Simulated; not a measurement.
# Response to strain in CdS

The parent structure is CdS in the zinc blende structure (space group F-43m, No. 216).

```
CELL_PARAMETERS angstrom
      0.00000     2.93884     2.93884
      2.93884     0.00000     2.93884
      2.93884     2.93884     0.00000
ATOMIC_POSITIONS crystal
  Cd 0.00000 0.00000 0.00000
  S  0.25000 0.25000 0.25000
```

Cartesian axes are those of the cell as printed.

Strains are applied to the cell and any free atomic positions relax.

All numbers come from r2SCAN (plane waves to 500 eV, PAW, no spin-orbit coupling).

Candidates:
(a) uniaxial strain ε_zz = +1.50 %
(b) uniaxial strain ε_zz = +2.00 %
(c) uniaxial strain ε_zz = +3.00 %
(d) uniaxial strain ε_zz = +2.50 %

Notes on the quantities. energy relative to the base: free energy F.

Question: Order them by energy relative to the base, highest first.

Answer: (c) uniaxial strain ε_zz = +3.00 % (+5.1 meV/atom), (d) uniaxial strain ε_zz = +2.50 % (+3.5 meV/atom), (b) uniaxial strain ε_zz = +2.00 % (+2.3 meV/atom), (a) uniaxial strain ε_zz = +1.50 % (+1.3 meV/atom)

Stability against distortions was not tested.

The program is a quantum-chemistry and plane-wave code.
